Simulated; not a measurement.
Start of a relaxation of (InAs)7/(CuI)7 zinc blende (110) superlattice on InP:

```yaml
crystal:
  lattice:
    - [4.21475, 0.00000, 0.00000]
    - [0.00000, 5.95575, 0.00000]
    - [0.00000, 0.00000, 30.97594]
  atoms:
    - { symbol: In, position: [0.00000, 0.00000, 0.00000] }
    - { symbol: As, position: [0.50000, 0.25000, 0.00000] }
    - { symbol: In, position: [0.50000, 0.50000, 0.07250] }
    - { symbol: As, position: [0.00000, 0.75000, 0.07250] }
    - { symbol: In, position: [0.00000, 0.00000, 0.14499] }
    - { symbol: As, position: [0.50000, 0.25000, 0.14499] }
    - { symbol: In, position: [0.50000, 0.50000, 0.21749] }
    - { symbol: As, position: [0.00000, 0.75000, 0.21749] }
    - { symbol: In, position: [0.00000, 0.00000, 0.28998] }
    - { symbol: As, position: [0.50000, 0.25000, 0.28998] }
    - { symbol: In, position: [0.50000, 0.50000, 0.36248] }
    - { symbol: As, position: [0.00000, 0.75000, 0.36248] }
    - { symbol: In, position: [0.00000, 0.00000, 0.43498] }
    - { symbol: As, position: [0.50000, 0.25000, 0.43498] }
    - { symbol: Cu, position: [0.50000, 0.50000, 0.50640] }
    - { symbol: I, position: [0.00000, 0.75000, 0.50640] }
    - { symbol: Cu, position: [0.00000, 0.00000, 0.57677] }
    - { symbol: I, position: [0.50000, 0.25000, 0.57677] }
    - { symbol: Cu, position: [0.50000, 0.50000, 0.64713] }
    - { symbol: I, position: [0.00000, 0.75000, 0.64713] }
    - { symbol: Cu, position: [0.00000, 0.00000, 0.71749] }
    - { symbol: I, position: [0.50000, 0.25000, 0.71749] }
    - { symbol: Cu, position: [0.50000, 0.50000, 0.78785] }
    - { symbol: I, position: [0.00000, 0.75000, 0.78785] }
    - { symbol: Cu, position: [0.00000, 0.00000, 0.85821] }
    - { symbol: I, position: [0.50000, 0.25000, 0.85821] }
    - { symbol: Cu, position: [0.50000, 0.50000, 0.92857] }
    - { symbol: I, position: [0.00000, 0.75000, 0.92857] }
```

Calculation: PBE (plane waves to 420 eV, PAW). Scalar-relativistic, without spin–orbit coupling. Its k-point mesh 7×5×1, Fermi–Dirac width 0.01 eV.

Held fixed: cell quantities a, b, angles; free forces relaxed under 0.02 eV/Å.

**Question.** What does it relax into, and how much energy is released?

**Answer.** The energy falls by 1.277 eV, and the end has space group Pmm2, which the start had and the run cannot lower.

```yaml
crystal:
  lattice:
    - [4.21475, 0.00000, 0.00000]
    - [0.00000, 5.95575, 0.00000]
    - [0.00000, 0.00000, 31.18898]
  atoms:
    - { symbol: In, position: [0.00000, 0.02182, 0.00906] }
    - { symbol: As, position: [0.50000, 0.26929, 0.99564] }
    - { symbol: In, position: [0.50000, 0.48109, 0.07088] }
    - { symbol: As, position: [0.00000, 0.74410, 0.07463] }
    - { symbol: In, position: [0.00000, 0.98869, 0.14610] }
    - { symbol: As, position: [0.50000, 0.25093, 0.14464] }
    - { symbol: In, position: [0.50000, 0.48539, 0.21749] }
    - { symbol: As, position: [0.00000, 0.74738, 0.21749] }
    - { symbol: In, position: [0.00000, 0.98869, 0.28888] }
    - { symbol: As, position: [0.50000, 0.25093, 0.29034] }
    - { symbol: In, position: [0.50000, 0.48109, 0.36410] }
    - { symbol: As, position: [0.00000, 0.74410, 0.36034] }
    - { symbol: In, position: [0.00000, 0.02182, 0.42592] }
    - { symbol: As, position: [0.50000, 0.26929, 0.43933] }
    - { symbol: Cu, position: [0.50000, 0.48341, 0.50236] }
    - { symbol: I, position: [0.00000, 0.74903, 0.50906] }
    - { symbol: Cu, position: [0.00000, 0.00183, 0.57779] }
    - { symbol: I, position: [0.50000, 0.25908, 0.57672] }
    - { symbol: Cu, position: [0.50000, 0.49824, 0.64707] }
    - { symbol: I, position: [0.00000, 0.75735, 0.64751] }
    - { symbol: Cu, position: [0.00000, 0.99961, 0.71749] }
    - { symbol: I, position: [0.50000, 0.25789, 0.71749] }
    - { symbol: Cu, position: [0.50000, 0.49824, 0.78791] }
    - { symbol: I, position: [0.00000, 0.75735, 0.78746] }
    - { symbol: Cu, position: [0.00000, 0.00183, 0.85719] }
    - { symbol: I, position: [0.50000, 0.25908, 0.85825] }
    - { symbol: Cu, position: [0.50000, 0.48341, 0.93261] }
    - { symbol: I, position: [0.00000, 0.74903, 0.92591] }
```
